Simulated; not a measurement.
**Element substitutions in Mo**

Take Mo in the bcc (W type) structure (space group Im-3m, No. 229) as the base.

```yaml
crystal:
  lattice:
    - [-1.57530, 1.57530, 1.57530]
    - [1.57530, -1.57530, 1.57530]
    - [1.57530, 1.57530, -1.57530]
  atoms:
    - { symbol: Mo, position: [0.00000, 0.00000, 0.00000] }
```

Each row replaces one element on all its sites; cell and atoms are relaxed.

Level of theory: Kohn–Sham DFT with the r2SCAN functional, run with PAW and 500 eV plane waves, scalar-relativistic without spin-orbit coupling.

Candidates:
(a) Mo → Zr
(b) Mo → Pb
(c) Mo → C

For the base:

The lattice parameter a comes out as 315.1 pm.

Question: Order them by lattice parameter a, lowest first.

Answer: (c) Mo → C (238.6 pm), (a) Mo → Zr (358.0 pm), (b) Mo → Pb (396.2 pm)

Whether these cells are dynamically stable was not tested. As relaxed here, C is a hypothetical phase, not in the database extracts checked. For Pb in this form, whether it has been made was not checked. All final runs are without spin polarisation. This is not the structure that Zr has at room temperature and ambient pressure. This is not the structure that Pb has at room temperature and ambient pressure.
